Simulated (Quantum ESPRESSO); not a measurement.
Quantum ESPRESSO run on BaZrO3 (Pm-3m, 5 atoms in the cell): self-consistent single point.

Level of theory: PBEsol+U, PseudoDojo standard norm-conserving (PBESOL) pseudopotentials (plane waves; Quantum ESPRESSO).

```xyz
5
Lattice="4.2124 0.0000 0.0000 0.0000 4.2124 0.0000 0.0000 0.0000 4.2124" Properties=species:S:1:pos:R:3 pbc="T T T"
Ba     0.0000     0.0000     0.0000
Zr     2.1062     2.1062     2.1062
O      2.1062     0.0000     2.1062
O      0.0000     2.1062     2.1062
O      2.1062     2.1062     0.0000
```

Reference input (self-consistent single point, DFT, PBEsol, plane waves, PseudoDojo standard norm-conserving (PBESOL) pseudopotentials): ecutwfc = 85 Ry; occupations = smearing; smearing = fermi-dirac; degauss = 0.0036749 Ry; potentials = {Ba: Ba.upf, Zr: Zr.upf, O: O.upf}; K_POINTS = automatic 8 8 8 0 0 0; conv_thr = 1e-10 Ry. This run's input differs from it in these lines:

```diff
@@ -37,2 +37,4 @@
    0.00000000     0.00000000     4.21239000
+HUBBARD {ortho-atomic}
+U Zr-4d 4
```

The program printed (abridged):

```
     Self-consistent Calculation

     iteration #  1     ecut=    85.00 Ry     beta= 0.70

---- Real-time Memory Report at c_bands before calling an iterative solver
           181 MiB given to the printing process from OS
           145 MiB allocation reported by mallinfo(arena+hblkhd)
------------------

     =================== HUBBARD OCCUPATIONS ===================
     ------------------------ ATOM    2 ------------------------
     Tr[ns(  2)] =   1.38184
     eigenvalues:
       0.101  0.101  0.101  0.194  0.194

     Number of occupied Hubbard levels =    1.3818

     HUBBARD ENERGY =    0.1720  (Ry)

   [... lines left out ...]
     estimated scf accuracy    <       0.00000001 Ry

     iteration # 10     ecut=    85.00 Ry     beta= 0.70

---- Real-time Memory Report at c_bands before calling an iterative solver
           207 MiB given to the printing process from OS
           176 MiB allocation reported by mallinfo(arena+hblkhd)
------------------

     =================== HUBBARD OCCUPATIONS ===================
     ------------------------ ATOM    2 ------------------------
     Tr[ns(  2)] =   2.18750
     eigenvalues:
       0.178  0.178  0.178  0.280  0.280

     Number of occupied Hubbard levels =    2.1875

     HUBBARD ENERGY =    0.2476  (Ry)
     End of self-consistent calculation

     the Fermi energy is    12.1903 ev

!    total energy              =    -256.60303121 Ry
     estimated scf accuracy    <          6.7E-11 Ry
     smearing contrib. (-TS)   =      -0.00000000 Ry
     internal energy E=F+TS    =    -256.60303121 Ry

     Hubbard energy            =       0.24755079 Ry

     convergence has been achieved in  10 iterations

     Forces acting on atoms (cartesian axes, Ry/au):

     atom    1 type  1   force =     0.00000000    0.00000000    0.00000000
   [... zero for the other atoms too ...]

     Total force =     0.000000     Total SCF correction =     0.000000

          total   stress  (Ry/bohr**3)                   (kbar)     P=      -18.51
  -0.00012580   0.00000000   0.00000000          -18.51        0.00        0.00
   0.00000000  -0.00012580   0.00000000            0.00      -18.51        0.00
   0.00000000   0.00000000  -0.00012580            0.00        0.00      -18.51

   JOB DONE.
```

The run converged in 10 iterations. Against the reference run the pressure goes from -3.75 to -1.85 GPa and the gap on the mesh goes from 3.130 to 3.827 eV.

The starting cell comes from a database of computed structures (which also holds hypothetical and non-ambient phases and stackings), without a prior relaxation at this level. Spin polarisation is off. The U value is a test value. It acts on the formally empty 4d shell of Zr4+, whose occupations come from mixing with O 2p.

Cost on one core of a shared machine: roughly 90 s.
